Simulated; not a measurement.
**CsSnI3, response to strain**

Take CsSnI$_{3}$ in the cubic perovskite structure (space group Pm-3m, No. 221; a = 6.271 Å) as the base. Axes: x, y, z lie along the cube axes.

Strains are applied to the cell and any free atomic positions relax; under biaxial strain the out-of-plane vector relaxes too.

Level of theory: PBE/PAW, scalar-relativistic without spin-orbit coupling.

Notes on the quantities. energy relative to the base: free energy F; pressure: mean of the normal stresses, compression positive.

```csv
case,energy relative to the base,out-of-plane strain,pressure,band gap
base,0 meV/atom,–,0.1 GPa,0.45 eV
"biaxial strain −3.00 %, plane normal [001], relaxed out of plane",+14 meV/atom,–,1.0 GPa,zero
"biaxial strain −2.40 %, plane normal [001], relaxed out of plane",+9.2 meV/atom,+1.02 %,0.82 GPa,0.12 eV
"biaxial strain −1.80 %, plane normal [001], relaxed out of plane",+5.3 meV/atom,+0.84 %,0.61 GPa,0.21 eV
"biaxial strain −1.20 %, plane normal [001], relaxed out of plane",+2.5 meV/atom,+0.65 %,0.41 GPa,0.29 eV
"biaxial strain −0.60 %, plane normal [001], relaxed out of plane",+0.8 meV/atom,+0.47 %,0.23 GPa,0.37 eV
```

With I present, leaving out spin-orbit coupling can change the band edges. Whether these cells are dynamically stable was not tested. All final runs are without spin polarisation. Many cubic perovskites are stable only at high temperature; tilts and polar distortions were not tested. Gaps under 0.05 eV, about the width of the smearing, are given as zero. The zero or small gap of CsSnI3 under biaxial strain −3.00 %, plane normal [001], relaxed out of plane, CsSnI3 under biaxial strain −2.40 %, plane normal [001], relaxed out of plane, CsSnI3 under biaxial strain −1.80 %, plane normal [001], relaxed out of plane and CsSnI3 under biaxial strain −1.20 %, plane normal [001], relaxed out of plane can change with the level of theory.
